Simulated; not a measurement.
# Ti on the 1x1 (0001) surface of hcp Co, ferromagnetic, one in a 2x2 cell, started at the site 'bridge Co-Co (span 2.5 Å)'

Level of theory: PBE (plane waves to 420 eV, PAW).

Set-up: 17 atoms, 6.0 Å thick at the start under the adsorbate (thin: gaps and levels are the slab's own); mesh 7x7x1; 0.1 eV smearing; dipole correction on; 8 atoms held, the rest relaxed; start symmetry kept, larger cells not searched; spin-polarised, no spin-orbit, no U, no dispersion correction. At the end it sits in a threefold hollow, bonded to 3 Co (the next Co are at 3.26 Å). In PBE it is, or lies within 0.03 eV of, the lowest of the starts that converged.

| Item | Value |
|---|---|
| adsorption energy against an atom of hcp Ti | 0.075 eV |
| work function of the top face | 2.50 eV |
| change of the work function | -2.48 eV |
| change of the step from the bottom to the top vacuum level, against the clean slab | -2.46 eV |
| energy released by relaxation | 2.20 eV |
| height of the binding atom over the mean of the host atoms within 0.3 Å of the top one | 1.621 Å |
| magnetic moment of the cell | 24.06 μB |
| nearest host atoms of the binding atom | Co at 2.23 Å, Co at 2.23 Å, Co at 2.23 Å |
| largest move of a host atom | 0.11 Å |
| note | in the relaxation the adsorbate left its starting site by 0.7 Å |
| cost | around 40 core-minutes (rough) |

A negative adsorption energy means that the adsorbate is more stable on the surface than in its reference.
